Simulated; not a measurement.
This concerns the surface energy of the 28-atom C slab, the mean of its two faces. Reaction: 28 C (graphite) → cell A.

Cell A: a slab of composition C28 built on C (graphite, P6₃/mmc) (0001), a twisted bilayer (one sheet is turned in its plane against the other, so the stacking isn't graphite's AB and the value also holds the cost of that change), with 15 atoms on that crystal's sites, 28 atoms, hexagonal cell of 6.52 Å (36.8 Å²), symmetry P622, 3.5 Å thick under 15 Å of vacuum, in-plane vectors held at the crystal's; planes from bottom to top: C14 × 2; spin state with PBE: run without spin, k-point mesh 5×5×1.
```
C
1.0
    6.52168     0.00000     0.00000
   -3.26084     5.64794     0.00000
    0.00000     0.00000    18.91000
C
28
Cartesian
  0.46576   1.34479   7.70694
  1.39750   0.26903   7.70694
  0.00000   3.76529   7.70861
  0.93166   2.68932   7.70869
  2.79485   0.53782   7.70869
  0.46599   5.11012   7.70869
  2.32917   2.95862   7.70869
  3.26084   1.88265   7.70861
  1.86334   5.37890   7.70694
  2.79508   4.30315   7.70694
  4.65849   2.15150   7.70869
  5.58993   1.07575   7.70694
 -2.32910   4.57218   7.70694
 -1.39765   3.49643   7.70869
 -0.46599   5.11012  11.20131
  0.00000   3.76529  11.20139
  0.93174   1.07575  11.20306
 -1.86334   5.37890  11.20306
  1.39765   3.49643  11.20131
  1.86319   2.15150  11.20131
  5.12417   0.26903  11.20306
  2.32910   4.57218  11.20306
  3.26084   1.88265  11.20139
  3.72683   0.53782  11.20131
  3.72660   4.30315  11.20306
  4.19250   2.95862  11.20131
 -0.93166   2.68932  11.20131
 -0.46576   1.34479  11.20306
```

Reference: C (graphite, P6₃/mmc), 28 atoms in the cell, a perfect crystal on lattice vectors that match the other cells', k-point mesh 5×5×4 on the run's own vectors.

All numbers come from an electronic-structure code, plane waves with PAW, its PAW set soft_1, cutoff 420 eV, 500 eV for r2SCAN. The structures are at rest with PBE+D3(BJ), within the held lattices; other levels are single points on them. HSE06 runs on coarser k-point meshes, mended by the PBE difference between the two meshes. Some cells are metallic or hold partly filled levels, where a hybrid on a coarse mesh is less sure. Neutral cells; Fermi-Dirac smearing of at most 0.05 eV in the solids, energies taken to zero width. The lattices are those relaxed with PBE+D3(BJ) or held as stated, so at other levels the solids can be strained, which adds to the spread. Larger cells are relaxed from a start prepared with the learned potential CHGNet till forces fall under 0.03 eV/Å, which some starts already meet. A dispersion term (D3(BJ), or D4 for r2SCAN) was computed beside these levels and is taken off wherever the name lacks it. Nuclei at rest; no vibrational terms. No structure search was made; lower ones may exist. Values are for these cell sizes. Graphite is a semimetal whose bands meet near the K point, so whether a run shows partly filled levels hangs on its k-point mesh: the HSE06 runs (3×3 in the plane) show them in both cells and the PBE runs (5×5) don't, which is no sign of a difference between the functionals. Cell A has symmetry P622 and got no random move, so less symmetric positions, which may lie lower, weren't tried.

**Question.** What is the computed value (r2SCAN)?

**Answer.** 0.05 J/m², for 28 C (graphite) → cell A.

**Question.** What do the other levels give, and how wide is the spread?

**Answer.** 
```
Method      value (J/m²)  less r2SCAN
----------  ------------  -----------
PBE                -0.05        -0.10
PBE+D3(BJ)          0.19         0.14
r2SCAN+D4           0.18         0.13
HSE06              -0.03        -0.08
```

The levels span 0.24 J/m², from PBE (-0.05) to PBE+D3(BJ) (0.19).
